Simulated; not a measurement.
A run: Mg2Ge with a change (uniaxial strain ε_xx = −5.83 %); PBEsol (plane waves to 420 eV, PAW, no spin-orbit coupling), earlier PAW set.

Input:

Input:
```yaml
crystal:
  lattice:
    - [0, 3.1819858634, 3.1819858634]
    - [2.9964760876, 0, 3.1819858634]
    - [2.9964760876, 3.1819858634, 0]
  atoms:
    - { symbol: Ge, position: [0, 0, 0] }
    - { symbol: Mg, position: [0.25, 0.25, 0.25] }
    - { symbol: Mg, position: [0.75, 0.75, 0.75] }
basis: { ecutwfc: 420, ecutrho_ratio: 4, xc_grid: 2, fft_grid_basis: typed }
kpoints: { mp_grid: { grid: [13, 13, 13] } }
hamiltonian:
  xc: pbesol
  dispersion: none
  pseudopotentials: { paw: { folder: ./paw }, kind: paw }
scf: { occupations: { method: fermi_dirac, width: 0.05 }, convergence: { dr2_threshold: 0.0000000003 } }
relax: { f_tol: 0.005, max_steps: 50 }
output: { forces: true, stress: true }
checkpoint: { write: state.ck, write_every: 1000 }
```

Output (explanatory and most iteration lines left out):

```
Relaxation: its limit of steps is 50 (relax.max_steps)
Pseudopotential: Ge, paw, valence charge 14
Pseudopotential: Mg, paw, valence charge 10
Crystal: 3 atoms, lattice volume = 60.679 Å³
Basis set: ecut = 420 eV, 1195 PW (Γ), exchange–correlation on 64×60×60 points (8 copies of the dense FFT grid, shifted against one another)
Bands: 21, of which v1, the nominal top of the filled ones, is band 17 counted from 1 (16 counted from 0)
Symmetry: 16 space group operations
Space group: I4/mmm (ITA 139), of the structure as read, at distance tolerance 3.9e-5 Å
k-points: 196 of 2197
Functional: x = pbesol(κ = 0.804, μ = 0.12345679012345678), c = pbesol(β = 0.046)
SCF iter   1: F=—  HF=-8078.471715 eV  |F-HF|=—  |Δ(HF+E_count)|=         —  Δρ=3.42e-2  dr2=5.68e-1  ethr=3.10e-3  ⟨swp⟩=6.0  Hψ=18303  notcnv=0
SCF iter   2: F=—  HF=-8078.403441 eV  |F-HF|=—  |Δ(HF+E_count)|=   6.83e-2  Δρ=1.98e-2  dr2=2.39e-1  ethr=1.67e-3  ⟨swp⟩=2.9  Hψ=7711  notcnv=0
SCF 1 converged in 11 iterations: F = -8078.380699 eV  dr2 = 2.19e-11
relax step   1: F+E_penalty+E_count = -8078.38069947 eV  Δ(F+E_penalty+E_count) = +0.000e0 eV  max|allowed force component| = 5.667e-17 eV/Å  Δτ_max = 0.0000 Å  (11 SCF iters, accepted)
SCF converged after 11 iterations
Free energy (F): -8078.380699 eV
Internal energy: -8078.379456 eV  (E = F + TS)
E sigma→0 (E₀):  -8078.380078 eV
Entropy (-TS):   -0.001244 eV (-0.415 meV/atom)
Fermi energy:    7.516577 eV
--- Forces (eV/Å), atoms counted from 1 ---
  atom   1  Ge     0.00000000     0.00000000    -0.00000000
  atom   2  Mg     0.00000000     0.00000000    -0.00000000
  atom   3  Mg     0.00000000     0.00000000     0.00000000
--- Stress (GPa, compression-positive) ---
        7.417844       0.000000       0.000000
        0.000000       1.702030       0.000000
        0.000000      -0.000000       1.702030
  P = ⅓ Tr σ = 3.6073 GPa (36.073 kbar)
--- Relaxed structure (1 steps of the walk, 1 accepted, 0 SCFs on fresh bases) ---
  atoms:
    - { symbol: Ge, position: [0.0, 0.0, 0.0] }
    - { symbol: Mg, position: [0.24999999999999994, 0.25, 0.25] }
    - { symbol: Mg, position: [0.75, 0.75, 0.75] }
```

No phonon test of stability was made. The final runs are not spin-polarised. The cell was made from Mg2Ge in the anti-fluorite structure (space group Fm-3m, No. 225) by this change: uniaxial strain ε_xx = −5.83 %.
